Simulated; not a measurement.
Step 9 of the relaxation of N on the Se site + 1 H in zinc-blende ZnSe, charge 0: positions (Å) and forces (eV/Å). Method: PBE, PAW (plane waves to 420 eV). 2×2×2 shifted k-points, no spin polarisation. The relaxation began from host sites, with small random moves. Other starts of this defect can end lower.

```
65
Lattice="11.4690 0.0000 0.0000 0.0000 0.0000 -11.4690 0.0000 11.4690 0.0000" Properties=species:S:1:pos:R:3:forces:R:3 pbc="T T T"
Zn     0.0114     0.0152    -0.0004    0.0058   -0.0454    0.0499
Zn     0.4504     3.0912    -2.3074    0.2124   -0.4053    0.2810
Zn     2.6551     3.1590    -0.1996    0.0494    0.0053    0.0448
Zn     2.8389     0.0066    -2.8282    0.0073    0.0078   -0.0626
N      1.5199     4.3561    -1.3248   -0.1072    0.0105   -0.1332
Se     1.3710     1.5020    -4.2308    0.0249    0.0204    0.0504
Se     4.2127     1.4954    -1.4122    0.0386   -0.0295    0.0229
Se     4.2108     4.3126    -4.2219    0.0271    0.0099   -0.0130
Zn     0.3089     5.4886    -0.2101    0.0219   -0.0363    0.0002
Zn    -0.0126     8.5550    -2.8787    0.0083    0.0071   -0.0105
Zn     2.8722     8.5790     0.0117   -0.0074    0.0094   -0.0087
Zn     2.6324     5.4834    -2.5453   -0.0192   -0.0491    0.0049
Se     1.4128    10.0060    -1.4322   -0.0007    0.0041    0.0089
Se     1.4476     7.0686    -4.2178    0.0121    0.0108   -0.0057
Se     4.2508     7.1150    -1.4388    0.0068   -0.0033    0.0055
Se     4.2649    10.0235    -4.2851    0.0274   -0.0246    0.0128
Zn    -0.0269    -0.0170    -5.7359    0.0442    0.0434    0.0595
Zn    -0.0131     2.8470    -8.6574   -0.0042    0.0116    0.0113
Zn     2.8501     2.8794    -5.7083    0.0021   -0.0518    0.0416
Zn     2.8377     0.0276    -8.6364    0.0101   -0.0229    0.0243
Se     1.4396     4.2746    -7.2047    0.0238   -0.0236    0.0036
Se     1.4571     1.4916   -10.1055   -0.0066   -0.0228    0.0102
Se     4.2696     1.4301    -7.1566    0.0197   -0.0065   -0.0127
Se     4.2613     4.2902   -10.0728    0.0018   -0.0067   -0.0008
Zn     0.0884     5.7303    -5.7666    0.0127    0.0131   -0.0305
Zn    -0.0007     8.5569    -8.6260   -0.0027   -0.0017    0.0316
Zn     2.8312     8.5502    -5.6932    0.0092    0.0109    0.0027
Zn     2.8812     5.7437    -8.6242   -0.0002   -0.0055    0.0098
Se     1.4242    10.0194    -7.1675    0.0056    0.0026    0.0063
Se     1.4247     7.1172   -10.0769    0.0036   -0.0007    0.0034
Se     4.2940     7.1571    -7.1502    0.0044    0.0007    0.0003
Se     4.2920    10.0387   -10.0377    0.0036   -0.0057    0.0017
Zn     5.6876     0.0266    -0.0293   -0.0003   -0.0124    0.0030
Zn     5.6749     2.8451    -2.8788   -0.0189    0.0001   -0.0181
Zn     8.6282     2.8633     0.0074   -0.0038    0.0066    0.0608
Zn     8.6298     0.0178    -2.8519   -0.0007   -0.0228   -0.0374
Se     7.1327     4.2585    -1.4170    0.0168   -0.0346    0.0088
Se     7.1410     1.4086    -4.2907    0.0173   -0.0047    0.0137
Se    10.1127     1.5071    -1.4451    0.0087    0.0410   -0.0464
Se    10.0589     4.1953    -4.3464   -0.3938    0.4771   -0.4054
Zn     5.7089     5.7437     0.0144   -0.0033    0.0006    0.0079
Zn     5.7024     8.5625    -2.8576    0.0121    0.0052   -0.0135
Zn     8.6307     8.5529    -0.0287   -0.0050    0.0075    0.0107
Zn     8.5574     5.7328    -2.7392   -0.0753    0.0864    0.1411
Se     7.1669    10.0268    -1.4395    0.0248    0.0148    0.0086
Se     7.1875     7.1054    -4.2889    0.0045   -0.0011    0.0090
Se    10.1157     7.0689    -1.4128   -0.0004    0.0064    0.0090
Se    10.0251    10.0146    -4.2932    0.0043    0.0166    0.0082
Zn     5.7005    -0.0256    -5.7387   -0.0116   -0.0164    0.0117
Zn     5.6895     2.8474    -8.6313    0.0040    0.0257    0.0209
Zn     8.5109     2.7690    -5.8194   -0.0377    0.0019   -0.0540
Zn     8.5779    -0.0327    -8.6379    0.0101   -0.0162    0.0069
Se     7.1439     4.2961    -7.1814   -0.0486   -0.0035   -0.0494
Se     7.1550     1.4286   -10.0549    0.0162   -0.0139   -0.0007
Se    10.0259     1.4072    -7.2064    0.0157   -0.0184    0.0163
Se    10.1015     4.3182   -10.1075   -0.0131   -0.0131    0.0069
Zn     5.6770     5.6916    -5.6908   -0.0033   -0.0043    0.0000
Zn     5.7237     8.5899    -8.6069   -0.0047   -0.0031    0.0048
Zn     8.5933     8.5754    -5.7342    0.0149    0.0046    0.0061
Zn     8.6365     5.6975    -8.6443   -0.0041    0.0113    0.0186
Se     7.1590    10.0163    -7.1641    0.0022   -0.0097    0.0038
Se     7.1772     7.1554   -10.0368    0.0012    0.0013   -0.0036
Se    10.0377     7.1208    -7.1477    0.0108    0.0456   -0.0448
Se    10.0401    10.0118   -10.0558   -0.0020    0.0115   -0.0101
H     -0.5325     2.9882    -4.0597    0.0290   -0.0163   -0.1034
```

The cell's energy here lies 0.31 eV above the relaxed end, reached after 17 steps.
